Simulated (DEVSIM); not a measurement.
abrupt In0.49Ga0.51P p-n junction

Device: abrupt In0.49Ga0.51P p-n junction, at 250 K.

| layer (left to right) | material | thickness (μm) | Nd (cm⁻³) | Na (cm⁻³) | τn (s) | τp (s) |
|---|---|---|---|---|---|---|
| 1 | In0.49Ga0.51P | 0.620 | - | 9.9e15 | 6.8e-10 | 6.8e-10 |
| 2 | In0.49Ga0.51P | 0.660 | 7.4e15 | - | 6.8e-10 | 6.8e-10 |

Left contact: ohmic. Right contact: ohmic. Voltage is applied to the left contact. Recombination: SRH at mid-gap, Auger. Mobility is constant in doping.

This is a model device: material constants are rounded textbook-type values typed into the input, and sizes, dopings and lifetimes were drawn at random. Values at 300 K; Nc and Nv go as T^1.5, mobilities as T to minus their exponent, the gap by Varshni's rule with the affinity fixed.

```
parameter         In0.49Ga0.51P
----------------  -------------
gap (eV)                   1.89
affinity (eV)                 4
permittivity               11.8
Nc (cm⁻³)                  9e17
Nv (cm⁻³)                1.3e19
μn (cm²/Vs)                1500
μp (cm²/Vs)                  80
T exponent of μn           1.66
T exponent of μp              2
Cn (cm⁶/s)                3e-30
Cp (cm⁶/s)                3e-30
Varshni α (eV/K)         0.0005
Varshni β (K)               250
```

Simulated with DEVSIM: 1D drift-diffusion, Boltzmann statistics, complete ionisation; no tunnelling, impact ionisation, image-force lowering or self-heating.

* **Potential step across the device at zero bias**: 1.663 V
* **Largest field in the device at zero bias**: 46000 V/cm
* **Dark forward voltage at 1 A/cm²**: 1.507 V
* **Dark forward voltage at 100 A/cm²**: 1.620 V

Dark forward current:

(V (V), J (A/cm²)): (0.30, 3.2e-14); (0.35, 1.1e-13); (0.40, 3.4e-13); (0.45, 1.1e-12); (0.50, 3.6e-12); (0.55, 1.2e-11); (0.60, 3.9e-11); (0.70, 4.2e-10); (0.75, 1.4e-9); (0.80, 4.5e-9); (0.85, 1.5e-8); (0.90, 4.9e-8); (0.95, 1.6e-7); (1.00, 5.4e-7); (1.05, 1.8e-6); (1.10, 6.1e-6); (1.15, 2.1e-5); (1.20, 7.0e-5); (1.25, 0.00024); (1.30, 0.00089); (1.35, 0.0035); (1.45, 0.099); (1.50, 0.73); (1.55, 6.2); (1.60, 50); (1.65, 280); (1.70, 910); (1.75, 2000)
